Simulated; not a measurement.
Cell of MgI2 on InSe (MgI2 octahedral (1T); the planes next to the gap being Se below and I above; facing I atop Se, which symmetry holds and which is mostly a maximum against sliding; layers strained to one cell), atoms relaxed in a fixed cell:

```xyz
7
Lattice="4.0291 0.0000 0.0000 -2.0145 3.4893 0.0000 0.0000 0.0000 29.8800" Properties=species:S:1:pos:R:3 pbc="T T T"
Se     2.0145     1.1631     8.2407
In     0.0000     2.3262     9.5452
In     0.0000     2.3262    12.3681
Se     2.0145     1.1631    13.6735
I      2.0145     1.1631    18.4226
Mg     0.0000     0.0000    20.1576
I      0.0000     2.3262    21.8923
```

Method: PBE (plane waves to 420 eV, PAW). Spin–orbit coupling is left out, and so is any dispersion term, in the relaxation too, so the gap between the layers comes out too wide. Its k-point mesh 9×9×1, Fermi–Dirac width 0.01 eV. A dipole correction is on.

Q: Give the plane-averaged electrostatic potential energy of an electron along the normal (the smooth PAW potential), about its mean over the cell, from 5 Å under the lowest atom to 5 Å over the highest.

A: 
```
z (Å) | V (eV)
    3.287 | ############################## 3.47
    3.436 | ############################## 3.47
    3.735 | ############################## 3.47
    3.884 | ############################## 3.47
    4.034 | ############################## 3.47
    4.333 | ############################## 3.47
    4.482 | ############################## 3.47
    4.631 | ############################## 3.46
    4.930 | ############################## 3.46
    5.080 | ############################## 3.46
    5.229 | ############################## 3.46
    5.528 | ############################## 3.45
    5.677 | ############################## 3.45
    5.827 | ############################## 3.43
    6.125 | ############################## 3.39
    6.275 | ############################## 3.35
    6.424 | ############################## 3.29
    6.723 | ############################# 3.04
    6.872 | ############################ 2.80
    7.022 | ############################ 2.43
    7.321 | ######################## 0.84
    7.470 | #################### -0.57
    7.619 | ################# -1.87
    7.918 | ############## -3.37
    8.068 | ############ -3.86
    8.217 | ########### -4.33
    8.516 | ######## -5.53
    8.665 | ###### -6.51
    8.815 | ### -7.63
    9.113 | # -8.72
    9.263 |  -8.87
    9.412 |  -9.01
    9.562 |  -8.93
    9.860 | ### -7.68
   10.010 | ###### -6.41
   10.159 | ########## -4.76
   10.458 | ################## -1.35
   10.607 | ##################### -0.26
   10.757 | ###################### 0.35
   11.056 | ####################### 0.56
   11.205 | ###################### 0.19
   11.354 | #################### -0.55
   11.653 | ############# -3.54
   11.803 | ######### -5.32
   11.952 | ##### -6.87
   12.251 | # -8.69
   12.400 |  -8.99
   12.550 |  -8.98
   12.848 | # -8.66
   12.998 | ## -8.22
   13.147 | #### -7.28
   13.446 | ######### -5.28
   13.595 | ########## -4.68
   13.745 | ############ -4.17
   14.044 | ############## -3.19
   14.193 | ################ -2.52
   14.342 | ################## -1.49
   14.641 | ######################### 1.22
   14.791 | ########################### 2.07
   14.940 | ############################ 2.56
   15.239 | ############################# 3.09
   15.388 | ############################# 3.22
   15.538 | ############################## 3.30
   15.836 | ############################## 3.37
   15.986 | ############################## 3.38
   16.135 | ############################## 3.37
   16.434 | ############################## 3.30
   16.583 | ############################# 3.22
   16.733 | ############################# 3.09
   17.032 | ############################ 2.55
   17.181 | ########################### 2.05
   17.330 | ######################### 1.22
   17.629 | ################## -1.50
   17.779 | ############### -2.65
   17.928 | ############## -3.26
   18.227 | ############## -3.18
   18.376 | ############## -3.08
   18.526 | ############## -3.29
   18.824 | ########### -4.27
   18.974 | ########### -4.50
   19.123 | ########### -4.32
   19.422 | ############## -3.39
   19.571 | ############# -3.71
   19.721 | ########## -4.88
   20.020 | ### -7.57
   20.169 | ## -7.98
   20.318 | #### -7.43
   20.617 | ########## -4.67
   20.767 | ############# -3.60
   20.916 | ############# -3.42
   21.065 | ############ -3.89
   21.364 | ########### -4.49
   21.514 | ############ -4.20
   21.663 | ############# -3.68
   21.962 | ############## -3.08
   22.111 | ############## -3.21
   22.261 | ############## -3.36
   22.559 | ################ -2.50
   22.709 | ################### -1.28
   22.858 | ###################### 0.17
   23.157 | ########################### 2.14
   23.306 | ############################ 2.62
   23.456 | ############################# 2.92
   23.755 | ############################# 3.24
   23.904 | ############################## 3.32
   24.053 | ############################## 3.37
   24.352 | ############################## 3.42
   24.502 | ############################## 3.44
   24.651 | ############################## 3.44
   24.950 | ############################## 3.45
   25.099 | ############################## 3.45
   25.249 | ############################## 3.46
   25.547 | ############################## 3.46
   25.697 | ############################## 3.46
   25.846 | ############################## 3.46
   26.145 | ############################## 3.46
   26.294 | ############################## 3.46
   26.444 | ############################## 3.46
   26.743 | ############################## 3.46
   26.892 | ############################## 3.46
```
